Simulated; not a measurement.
System: S vacancy in monolayer GaS (neutral cell). The step: one S atom jumps into the vacancy from a nearby S site; the atom moves 3.48 Å along (0.96, 0.00, 0.00) of the unit cell; the moving atom starts with neighbours Ga at 2.35, Ga at 2.38, Ga at 2.39 Å and ends with Ga at 2.35, Ga at 2.38, Ga at 2.39 Å. A PBE band (plane-wave PAW, the Γ point alone, 36 host sites, 27 SCF runs with any check of the saddle's order, static, no finite-size correction) gives a forward barrier of 1.52 eV. The saddle point's order was not checked, and it lies on a symmetry element of the cell, where a band can be held. The charge state is imposed; whether it is stable for some Fermi level was not computed. Forms of the defect that were not tried may lie lower.

Single points at the band's start and saddle point can refine it. Rough cost of one point, in units of the band's mean SCF on the same machine:

| Level | Cost of one point |
|---|---|
| PBE, a 2×2×1 k-point mesh through Γ | about 4 |
| r2SCAN at 500 eV, the Γ point alone | about 4 |

Task: Which of these move the barrier by more than 0.1 eV, and how far does each move it?

Result: PBE, a 2×2×1 k-point mesh through Γ: +0.27 eV; r2SCAN at 500 eV, the Γ point alone: +0.28 eV. Each functional is compared with PBE at the same k-points.

The program is a code for electronic structure.
